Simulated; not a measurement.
Consider KBr in the rock salt structure (space group Fm-3m, No. 225; a = 6.705 Å). Axes: x, y, z lie along the cube axes.

Level of theory: PBE, no spin-orbit coupling.

For the base:

```
Item               Result
---------------  --------
Band gap          4.31 eV
Volume per atom  37.69 Å³
```

It is then changed as follows: biaxial strain −2.08 %, plane normal [111], relaxed out of plane (Cartesian); in-plane vectors clamped, the third vector and the atoms free.

Q: What does the calculation give for the band gap after the change?

A: The band gap goes up by 0.02 eV (4.31 eV → 4.33 eV).

Q: What happens to the energy relative to the base?

A: The energy goes up by 2.2 meV/atom.

Q: How does this affect the volume per atom?

A: The volume per atom decreases by 0.83 Å³ to 36.86 Å³.

Whether these cells are dynamically stable was not tested.
